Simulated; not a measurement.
cubic perovskite KNbO3, (001) cell, strained to BaTiO3 (KNbO3 held in this type, which need not be the stable form; untilted and non-polar, as the cell's symmetry holds it, where a distortion can lie lower; held in plane at the lattice of BaTiO3): strain -0.18 and -0.18 % in plane, +0.07 % along the normal after relaxing.

```xyz
5
Lattice="4.0193 0.0000 0.0000 0.0000 4.0193 0.0000 0.0000 0.0000 4.0292" Properties=species:S:1:pos:R:3 pbc="T T T"
K      0.0000     0.0000     0.0000
O      2.0096     2.0096     0.0000
Nb     2.0096     2.0096     2.0146
O      2.0096     0.0000     2.0146
O      0.0000     2.0096     2.0146
```

Methods: PBE (plane waves to 420 eV, PAW); HSE06 (plane waves to 420 eV, PAW). Geometries and values that name no level are of the first. Spin–orbit coupling is left out; the runs are not spin-polarised; PBE gaps are too small against experiment. Its k-point mesh 8×8×8, Fermi–Dirac width 0.01 eV. HSE06 ran on meshes of its own (5×5×5); its edges and gaps are taken over the mesh and over extra points off it, mostly where PBE has its edges.

All levels ran on one geometry.

```json
[
 {"level": "PBE", "mesh": "8×8×8", "gap (eV)": "1.53", "valence edge over the mean potential (eV)": "3.99", "conduction edge (eV)": "5.53"},
 {"level": "HSE06", "mesh": "5×5×5", "gap (eV)": "2.77", "valence edge over the mean potential (eV)": "2.94", "conduction edge (eV)": "5.70"}
]
```
